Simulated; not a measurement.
Functionals compared on the (110) surface of rutile SnO2 in its 1x1 cell (cut with top plane O, bottom plane O), outermost plane spacing 1.32 Å in the ideal cut, in the program (plane waves, PAW). The structure was relaxed with PBE; the other rows are single points on it, each with its references at the same level. Cutoff 420 eV (500 eV for r2SCAN). Ionisation potential less electron affinity is the bulk band gap; PBE's edges come from a band calculation, the others move with the bulk's levels on the slab's mesh. HSE06 used the coarser mesh 5x3x1.

Slab: 24 atoms, O16Sn8, 12.9 Å thick at the start; k 8x4x1, smearing 0.025 eV, dipole-corrected; all atoms relaxed; start symmetry kept, larger cells not searched; no spin, no spin-orbit, no U. These notes are the PBE run's.

A dash marks a value that is undefined for that row or was read on another mesh.

```tsv
functional	surface energy (J/m²)	ionisation potential (eV)	electron affinity (eV)	gap of the slab on its k-mesh (eV)	highest filled level below the top vacuum level (eV)	rough cost of the single point
PBE	0.96	7.75	7.07	0.75	7.48	–
LDA	1.32	8.05	7.52	0.67	7.84	about 2.8 core-minutes (a rough figure)
PBEsol	(withheld)	(withheld)	(withheld)	(withheld)	(withheld)	about 2.8 core-minutes (a rough figure)
RPBE	0.78	7.63	6.86	0.80	7.34	very roughly 2.7 core-minutes
r2SCAN	1.30	8.29	6.96	1.12	7.84	about 5 core-minutes (a rough figure)
HSE06	1.20	9.23	6.85	–	–	roughly 24 core-minutes
```

**Question.** What belongs in the gaps?

**Answer.** 
- PBEsol, surface energy (J/m²): 1.12
- PBEsol, ionisation potential (eV): 7.77
- PBEsol, electron affinity (eV): 7.19
- PBEsol, gap of the slab on its k-mesh (eV): 0.72
- PBEsol, highest filled level below the top vacuum level (eV): 7.55

The program is a first-principles code.
